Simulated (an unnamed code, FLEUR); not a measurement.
A FLEUR input for a self-consistent single point of CuZn (Pm-3m, 2 atoms in the cell) (DFT, PBEsol, all-electron FLAPW (FLEUR), scalar-relativistic valence):

Input of the input generator:

```
CuZn
&input film=f /
2.9927750000 0.0000000000 0.0000000000
0.0000000000 2.9927750000 0.0000000000
0.0000000000 0.0000000000 2.9927750000
1.8897261246
1.0 1.0 1.0

2
30 0.5000000000 0.5000000000 0.5000000000
29 0.0000000000 0.0000000000 0.0000000000

&comp jspins=1 /
&exco xctyp='PBEs' /
&kpt div1=7 div2=7 div3=7 /
&end /
```

```xml
<?xml version="1.0" encoding="UTF-8" standalone="no"?>
<fleurInput fleurInputVersion="0.39">
   <comment>
      CuZn                                                                                                
   </comment>
   <calculationSetup>
      <cutoffs Kmax="3.5" Gmax="10.5" GmaxXC="10.5" numbands="0"/>
      <scfLoop itmax="80" minDistance="0.00001" maxIterBroyd="25" imix="Anderson" alpha="0.05" precondParam="0.0" spinf="2.0"/>
      <coreElectrons ctail="T" frcor="F" kcrel="0" coretail_lmax="0"/>
      <xcFunctional name="PBEs" relativisticCorrections="F"/>
      <magnetism jspins="1"/>
      <soc l_soc="F" theta="0.0" phi="0.0" spav="F"/>
      <expertModes spex="0" secvar="F"/>
      <geometryOptimization l_f="T" forcealpha="1.0" forcemix="BFGS" epsdisp="0.00001" epsforce="0.00001"/>
      <ldaU l_linMix="F" mixParam="0.05" spinf="1.0"/>
   </calculationSetup>
   <cell>
      <bzIntegration valenceElectrons="23.0" mode="gauss" fermiSmearingEnergy="0.00999582">
         <kPointListSelection listName="default-1"/>
         <!-- k-points included here -->
         <xi:include xmlns:xi="http://www.w3.org/2001/XInclude" href="kpts.xml"> </xi:include>
      </bzIntegration>
      <!-- symmetry operations included here -->
      <xi:include xmlns:xi="http://www.w3.org/2001/XInclude" href="sym.xml"> </xi:include>
      <bulkLattice scale="1.0">
         <bravaisMatrix>
            <row-1>    5.6555251025497650     0.0000000000000000     0.0000000000000000</row-1>
            <row-2>    0.0000000000000000     5.6555251025497650     0.0000000000000000</row-2>
            <row-3>    0.0000000000000000     0.0000000000000000     5.6555251025497650</row-3>
         </bravaisMatrix>
      </bulkLattice>
   </cell>
   <atomSpecies>
      <species name="Zinc (Zn)" element="Zn" atomicNumber="30">
         <mtSphere radius="2.24" gridPoints="791" logIncrement="0.016"/>
         <atomicCutoffs lmax="8" lnonsphr="6"/>
         <electronConfig flipSpins="F">
            <coreConfig>(1s1/2) (2s1/2) (2p1/2) (2p3/2) (3s1/2) (3p1/2) (3p3/2)</coreConfig>
            <valenceConfig>(4s1/2) (3d3/2) (3d5/2)</valenceConfig>
         </electronConfig>
         <energyParameters s="4" p="4" d="3" f="4"/>
         <lo type="HELO" l="2" n="4" eDeriv="0"/>
      </species>
      <species name="Copper (Cu)" element="Cu" atomicNumber="29">
         <mtSphere radius="2.24" gridPoints="791" logIncrement="0.016"/>
         <atomicCutoffs lmax="8" lnonsphr="6"/>
         <electronConfig flipSpins="F">
            <coreConfig>(1s1/2) (2s1/2) (2p1/2) (2p3/2) (3s1/2) (3p1/2) (3p3/2)</coreConfig>
            <valenceConfig>(4s1/2) (3d3/2) (3d5/2)</valenceConfig>
            <stateOccupation state="(4s1/2)" spinUp="0.5" spinDown="0.5"/>
         </electronConfig>
         <energyParameters s="4" p="4" d="3" f="4"/>
         <lo type="HELO" l="2" n="4" eDeriv="0"/>
      </species>
   </atomSpecies>
   <atomGroups>
      <atomGroup species="Zinc (Zn)">
         <relPos label="                   1">1.000/2.000 1.000/2.000 1.000/2.000</relPos>
         <force calculate="T" relaxXYZ="TTT"/>
      </atomGroup>
      <atomGroup species="Copper (Cu)">
         <relPos label="                   2">.0000000000 .0000000000 .0000000000</relPos>
         <force calculate="T" relaxXYZ="TTT"/>
      </atomGroup>
   </atomGroups>
   <output dos="F" band="F" slice="F">
      <checks vchk="F" cdinf="F"/>
      <bandDOS minEnergy="-.5*Htr" maxEnergy="0.5*Htr" sigma="0.015" storeEVData="T"/>
      <vacuumDOS vacdos="F" integ="F" star="F" nstars="0" locx1="0.0" locy1="0.0" locx2="0.0" locy2="0.0" nstm="0" tworkf="0.0"/>
      <unfoldingBand unfoldBand="F" supercellX="1" supercellY="1" supercellZ="1"/>
      <plotting iplot="0" polar="F">
         <plot TwoD="T" vec1="  1.0  0.0  0.0" vec2="  0.0  1.0  0.0" vec3="  0.0  0.0  1.0" zero="  0.0  0.0  0.0" file="plot"/>
      </plotting>
      <chargeDensitySlicing numkpt="0" minEigenval="0.0" maxEigenval="0.0" nnne="0" pallst="F"/>
      <specialOutput eonly="F"/>
      <magneticCircularDichroism mcd="F" energyLo="-10.0" energyUp="0.0"/>
   </output>
  <!-- We include the file relax.xml here to enable relaxations (see documentation) -->
  <xi:include xmlns:xi="http://www.w3.org/2001/XInclude" href="relax.xml"> <xi:fallback/> </xi:include>
</fleurInput>
```

Question: Translate this input to the unnamed code.

Answer: This is the input that was run; spellings and numerical settings could be chosen otherwise.

Unnamed-code input:
```yaml
# CuZn
crystal:
  lattice:
    - [2.992775, 0.000000, 0.000000]
    - [0.000000, 2.992775, 0.000000]
    - [0.000000, 0.000000, 2.992775]
  atoms:
    - { symbol: Zn, position: [0.500000, 0.500000, 0.500000] }
    - { symbol: Cu, position: [0.000000, 0.000000, 0.000000] }
kpoints:
  mp_grid: { grid: [7, 7, 7] }
hamiltonian:
  xc: pbesol
  pseudopotentials: { paw: { folder: ./paw }, kind: paw }
scf:
  occupations: { method: gaussian, width: 0.02 Ry }
output:
  forces: true
  eigenvalues: true
  stress: true
```

Basis, cutoffs, solver keys and any potentials are the target program's own. This input uses DFT, PBEsol, plane waves, PAW files made with PBE. The width in Ry is rounded to four decimals.

The starting cell has typed, rounded lattice constants, without a prior relaxation at this level. Its lattice was rescaled by a random factor within 2.5 % of one.
